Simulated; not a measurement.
Step 3 of the relaxation of B interstitial in hcp Ti, charge 0: positions (Å) and forces (eV/Å). These are PBE, PAW (plane waves to 420 eV) values and carry that method's errors. 4×4×4 shifted k-points, no spin polarisation. The relaxation began from host sites. No random moves were made, so the site's symmetry is held. Other starts of this defect can end lower.

```
49
Lattice="8.8159 0.0000 0.0000 0.0000 10.1797 0.0000 0.0000 0.0000 9.3031" Properties=species:S:1:pos:R:3:forces:R:3 pbc="T T T"
Ti    -0.2398     1.8407     1.1837   -0.1536    0.1172   -0.0570
Ti    -0.0185     3.4236     3.5069   -0.0102    0.0562    0.0586
Ti     1.4693     0.8563     3.3977    0.0000   -0.0214   -0.4208
Ti     1.4693     4.2405     1.1824    0.0000   -0.2021   -0.0183
Ti     0.0043     1.6905     5.7524    0.0265    0.0117    0.0990
Ti    -0.0350     3.4203     8.0970   -0.0353    0.0213    0.0133
Ti     1.4693     0.8489     8.0633    0.0000    0.0037   -0.5947
Ti     1.4693     4.2208     5.8203    0.0000    0.1535    0.0180
Ti    -0.0315     6.7089     1.1744   -0.1453    0.0641   -0.0008
Ti    -0.0200     8.4573     3.5101   -0.0341   -0.0647    0.0407
Ti     1.4693     5.9487     3.5066    0.0000    0.0092   -0.0441
Ti     1.4693     9.0246     1.1764    0.0000   -0.1343   -0.0221
Ti    -0.0042     6.7696     5.8230    0.0437   -0.0274   -0.0401
Ti    -0.0157     8.4319     8.0935    0.0191   -0.0296    0.0300
Ti     1.4693     5.9380     8.1501    0.0000   -0.0129    0.0062
Ti     1.4693     9.3283     5.7522    0.0000    0.0322    0.0775
Ti     3.1784     1.8407     1.1837    0.1536    0.1172   -0.0570
Ti     2.9572     3.4236     3.5069    0.0102    0.0562    0.0586
Ti     4.4265     0.8485     3.5124    0.0284   -0.0179    0.0704
Ti     4.4518     4.3122     1.1757   -0.0828    0.0363   -0.0096
Ti     2.9344     1.6905     5.7524   -0.0265    0.0117    0.0990
Ti     2.9736     3.4203     8.0970    0.0353    0.0213    0.0133
Ti     4.4542     0.8770     8.0900   -0.0939    0.0003    0.0057
Ti     4.4201     4.2412     5.8229    0.0752   -0.0177   -0.0257
Ti     2.9702     6.7089     1.1744    0.1453    0.0641   -0.0008
Ti     2.9586     8.4573     3.5101    0.0341   -0.0647    0.0407
Ti     4.4286     5.9370     3.5121    0.0286    0.0240    0.0071
Ti     4.4447     9.3273     1.1790   -0.3201    0.0392   -0.0316
Ti     2.9428     6.7696     5.8230   -0.0437   -0.0274   -0.0401
Ti     2.9543     8.4319     8.0935   -0.0191   -0.0296    0.0300
Ti     4.4162     5.9286     8.1232    0.0574    0.0417   -0.0087
Ti     4.3957     9.3530     5.8190    0.0888   -0.1017    0.0092
Ti     5.8773     1.6958     1.1750    0.0000   -0.0664   -0.0391
Ti     5.8773     3.3789     3.5082    0.0000    0.0200   -0.0874
Ti     7.3281     0.8485     3.5124   -0.0284   -0.0179    0.0704
Ti     7.3028     4.3122     1.1757    0.0828    0.0363   -0.0096
Ti     5.8773     1.7039     5.8178    0.0000    0.0632   -0.0568
Ti     5.8773     3.3832     8.1636    0.0000    0.0184    0.0324
Ti     7.3003     0.8770     8.0900    0.0939    0.0003    0.0057
Ti     7.3345     4.2412     5.8229   -0.0752   -0.0177   -0.0257
Ti     5.8773     6.8330     1.1635    0.0000   -0.0648   -0.0179
Ti     5.8773     8.4822     3.5088    0.0000    0.0173   -0.0006
Ti     7.3260     5.9370     3.5121   -0.0286    0.0240    0.0071
Ti     7.3099     9.3273     1.1790    0.3201    0.0392   -0.0316
Ti     5.8773     6.8079     5.8219    0.0000   -0.0001    0.0130
Ti     5.8773     8.5011     8.1247    0.0000    0.0023    0.0207
Ti     7.3384     5.9286     8.1232   -0.0574    0.0417   -0.0087
Ti     7.3588     9.3530     5.8190   -0.0888   -0.1017    0.0092
B      1.4693     0.8348     0.8089    0.0000   -0.1232    0.8134
```

The cell's energy here lies 1.29 eV above the relaxed end, reached after 25 steps.
